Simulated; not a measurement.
## Hypothetical P6_3/mmc SnS2: stacking variants

Consider SnS₂ in the 2H-MoS2 type structure (space group P6_3/mmc, No. 194; a = 3.5888 Å, c = 11.8890 Å; a hypothetical phase, not in the database extracts checked; layered, stacked along the Cartesian z axis).

Each stacking is fully relaxed; a/√3 is a third of the long diagonal of a hexagonal layer's cell, and shifts in brackets are in units of the in-plane vectors.

Calculations: PBE-D3(BJ)/PAW, no spin-orbit coupling, earlier PAW set.

Notes on the quantities. gap character: in this cell's own zone, which can be folded; energy relative to the base: σ→0; to 0.01 eV only: unlike meshes or grids.

```tsv
variant	gap character	band gap	energy relative to the base
base	absent	zero	0.00 eV/atom
two layers a cell, second turned by 180° and shifted by a/√3 the other way, start P6_3/mmc	indirect, K–Γ (53 % along) → M	0.19 eV	-0.01 eV/atom
two layers a cell, second turned by 180° and shifted by a/√3 one way, start P6_3/mmc	indirect, K → M	0.39 eV	+0.04 eV/atom
one layer a cell, next layer shifted by a/√3 one way, start R3m	indirect, Γ–S₀ (44 % along) → Γ	0.17 eV	-0.01 eV/atom
one layer a cell, next layer not shifted, start P-6m2	indirect, K → M	0.34 eV	+0.04 eV/atom
two layers a cell, second shifted by a/√3 one way, start P-6m2	–	zero	0.00 eV/atom
```

Stability against distortions was not tested. The final runs are not spin-polarised. Gaps under 0.05 eV, about the width of the smearing, are given as zero. The zero or small gap of SnS2 can change with the level of theory. Labels are those of the standard path for the cell's own space group.
